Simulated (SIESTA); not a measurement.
A working SIESTA input for Rb3CrF6 (Fm-3m, 10 atoms in the cell) (DFT, GGA PBEsol+U, numerical atomic orbitals DZP, PseudoDojo PBEsol standard norm-conserving potentials (rewritten from UPF to PSML)):

```
# files in the folder: Rb.psml Cr.psml F.psml (PseudoDojo PBEsol standard)
SystemName  Rb3CrF6
SystemLabel siesta

NumberOfAtoms                10
NumberOfSpecies              3
%block ChemicalSpeciesLabel
  1 37 Rb
  2 24 Cr
  3 9 F
%endblock ChemicalSpeciesLabel
LatticeConstant              1.0 Ang
%block LatticeVectors
     0.000000000    4.508210000    4.508210000
     4.508210000    0.000000000    4.508210000
     4.508210000    4.508210000    0.000000000
%endblock LatticeVectors
AtomicCoordinatesFormat      Ang
%block AtomicCoordinatesAndAtomicSpecies
     2.254105000    2.254105000    2.254105000  1
     6.762315000    6.762315000    6.762315000  1
     4.508210000    4.508210000    4.508210000  1
     0.000000000    0.000000000    0.000000000  2
     1.912743339    4.508210000    4.508210000  3
     7.103676661    4.508210000    4.508210000  3
     4.508210000    1.912743339    4.508210000  3
     4.508210000    7.103676661    4.508210000  3
     4.508210000    4.508210000    1.912743339  3
     4.508210000    4.508210000    7.103676661  3
%endblock AtomicCoordinatesAndAtomicSpecies

XC.functional                GGA
XC.authors                   PBEsol
PAO.BasisSize                DZP
PAO.EnergyShift              0.01 Ry
MeshCutoff                   400 Ry
%block kgrid.MonkhorstPack
    4   0   0  0.0
    0   4   0  0.0
    0   0   4  0.0
%endblock kgrid.MonkhorstPack
OccupationFunction           FD
ElectronicTemperature        50.0 meV
Spin                         polarized
%block DM.InitSpin
  1 +0.00
  2 +0.00
  3 +0.00
  4 +3.00
  5 +0.00
  6 +0.00
  7 +0.00
  8 +0.00
  9 +0.00
  10 +0.00
%endblock DM.InitSpin
DFTU.ProjectorGenerationMethod 2
DFTU.CutoffNorm              0.9
DFTU.FirstIteration          true
%block DFTU.proj
  Cr 1
  n=3 2
  3.70 0.00
  0.00 0.00
%endblock DFTU.proj

MaxSCFIterations             150
SCF.Mixer.Method             Broyden
SCF.Mixer.Weight             0.1
SCF.Mixer.History            6
SCF.DM.Tolerance             1.0E-05
Diag.ParallelOverK           true
WriteForces                  true
Charge.Mulliken              end
```

The run converged in 30 iterations: free energy E − TS -8641.0488 eV; top of the valence band (on the code's own zero) -6.82 eV; gap on the k-point mesh 3.90 eV; pressure 1.26 GPa; largest force (vector length) 0.059 eV/Å; size of the cell's spin moment 3.00 μB. Each of these slips is then made, one at a time:

(1)
```diff
-SystemName  Rb3CrF6
+SystemName  siesta
-AtomicCoordinatesFormat      Ang
+AtomicCoordinatesFormat      Bohr
```

(2)
```diff
-Spin                         polarized
-%block DM.InitSpin
-  1 +0.00
-  2 +0.00
-  3 +0.00
-  4 +3.00
-  5 +0.00
-  6 +0.00
-  7 +0.00
-  8 +0.00
-  9 +0.00
-  10 +0.00
-%endblock DM.InitSpin
```

Task: How does each altered input end?

Result: 
(1) Cartesian coordinates given in Å are read as Bohr, so the atoms crowd together in an unchanged cell. The run converged in 73 iterations without an error; against the sound input the free energy goes up by 15.2 eV/atom, the pressure goes from 1.26 to 229.8 GPa, the largest force goes from 0.059 to 74.06 eV/Å, no clean gap remains on the mesh (levels overlap or are partly filled), against 3.90 eV before and the size of the net moment goes from 0.30 to 0.49 μB/atom.

(2) No spin polarisation for a cell with magnetic atoms. The run converged in 73 iterations without an error; against the sound input the free energy goes up by 431 meV/atom, the pressure goes from 1.26 to 0.50 GPa, the largest force goes from 0.059 to 0.158 eV/Å, no clean gap remains on the mesh (levels overlap or are partly filled), against 3.90 eV before and the net moment of 0.30 μB/atom is absent without spin.

The starting cell comes from a database of computed structures (which also holds hypothetical and non-ambient phases and stackings), without a prior relaxation at this level. With one magnetic atom in the cell only a parallel order is possible. With U or open f shells several self-consistent states can exist. Values carry the incompleteness of an atom-centred basis. The basis of the alkali or alkaline-earth atoms may lack their empty d shell, which can raise the gap.

Left out of this page: 1 run of the series stopped by limits of time or memory; 2 runs of the series outside the window shown, repeating another row's setting, or not comparable.
